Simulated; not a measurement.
## H-capped diamond nanowire along [100], 25 atoms a period besides the caps

Levels: PBE (plane waves to 420 eV, PAW); r2SCAN (plane waves to 500 eV, PAW); HSE06 run with an electronic-structure code. Unmarked values and the geometry are of the first. Mesh 1×1×10. No spin polarisation. It repeats along c; a and b span vacuum. An idealised model, cut from the bulk lattice. Only distortions within the start's symmetry and period were free. HSE06 ran on a 1×1×5 mesh and at PBE's edge points. Buckling under compression is shut out by symmetry and the short period.

```
Property                                                                                  Result
---------------------------------------------------------  -------------------------------------
period along the axis (45 atoms)                                                         3.670 Å
largest distance between nuclei across the axis                                           8.53 Å
energy over the bulk C and H2 molecule                     -210 meV per atom other than the caps
PBE gap                                                                     3.34 eV, direct at Γ
electron mass along the axis (PBE)                                                       0.88 mₑ
hole mass along the axis (PBE)                                                           0.49 mₑ
valence and conduction edges under the vacuum level (PBE)                       4.36 and 1.02 eV
r2SCAN gap at this geometry                                                              3.89 eV
HSE06 gap at this geometry                                                               4.26 eV
axial stiffness dF/dε                                                                     269 nN
```

```xyz
45
Lattice="19.5000 0.0000 0.0000 0.0000 19.5000 0.0000 0.0000 0.0000 3.6705" Properties=species:S:1:pos:R:3 pbc="T T T"
C      6.1976     9.7500     0.0000
C      7.0823     8.8765     2.7765
C      7.0823    10.6235     0.8940
C      7.9854     7.9854    -0.0264
C      7.9508     9.7500     1.8352
C      7.9854    11.5146     0.0264
C      8.8765     7.0823     2.7765
C      8.8516     8.8516     0.9243
C      8.8516    10.6484     2.7462
C      8.8765    12.4177     0.8940
C      9.7500     6.1976     0.0000
C      9.7500     7.9508     1.8352
C      9.7500     9.7500     0.0000
C      9.7500    11.5492     1.8352
C      9.7500    13.3024     0.0000
C     10.6235     7.0823     0.8940
C     10.6484     8.8516     2.7462
C     10.6484    10.6484     0.9243
C     10.6235    12.4177     2.7765
C     11.5146     7.9854     0.0264
C     11.5492     9.7500     1.8352
C     11.5146    11.5146    -0.0264
C     12.4177     8.8765     0.8940
C     12.4177    10.6235     2.7765
C     13.3024     9.7500     0.0000
H      5.5324    10.3857     3.0674
H      5.5324     9.1143     0.6031
H      6.4360     8.2130     2.1845
H      6.4360    11.2870     1.4860
H      7.3278     7.3278     0.5624
H      7.3278    12.1722     3.1081
H      8.2130     6.4360     2.1845
H      8.2130    13.0640     1.4860
H     10.3857     5.5324     3.0674
H      9.1143     5.5324     0.6031
H      9.1143    13.9676     3.0674
H     10.3857    13.9676     0.6031
H     11.2870     6.4360     1.4860
H     11.2870    13.0640     2.1845
H     12.1722     7.3278     3.1081
H     12.1722    12.1722     0.5624
H     13.0640     8.2130     1.4860
H     13.0640    11.2870     2.1845
H     13.9676     9.1143     3.0674
H     13.9676    10.3857     0.6031
```
